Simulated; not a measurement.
Ru on monolayer 1H WS2, one in a 3x3 cell, energies for each (79.2 Å²). Energies are against an atom of hcp Ru, without zero-point or thermal terms; each row is named by its start.

Host crystal: monolayer 1H WS2, with a band gap (PBE, scalar-relativistic without spin-orbit coupling).

Computed with PBE (plane waves to 420 eV, PAW).

Slab: 28 atoms; k 2x2x1, smearing 0.01 eV, dipole-corrected; 1 atoms held, the rest relaxed; each run with such symmetry as its start has; spin-polarised, no spin-orbit, no U, no dispersion correction.

A negative adsorption energy means that the adsorbate is more stable on the surface than in its reference. Starts that drift may end in the same place. Heights count from the host atoms within 0.3 Å of the top one.

| starting site | E_ads (eV) | height (Å) | nearest host atom (Å) | bonded to | change of the vacuum step (eV) | lateral drift (Å) | moment (μB) |
|---|---|---|---|---|---|---|---|
| top S | 5.44 | 2.12 | S 2.13 | S | -0.91 | 0.0 | 2.0 |
| over W at depth 1.6 Å | 4.12 | 1.18 | S 2.25 | 3 S + W | -0.59 | 0.0 | 2.0 |
| hollow S-S-S | 5.14 | 1.60 | S 2.37 | 3 S | -0.55 | 0.0 | 2.0 |
| bridge S-S (span 3.2 Å) | 4.12 | 1.18 | S 2.25 | 3 S + W | -0.60 | 0.9 | 2.0 |
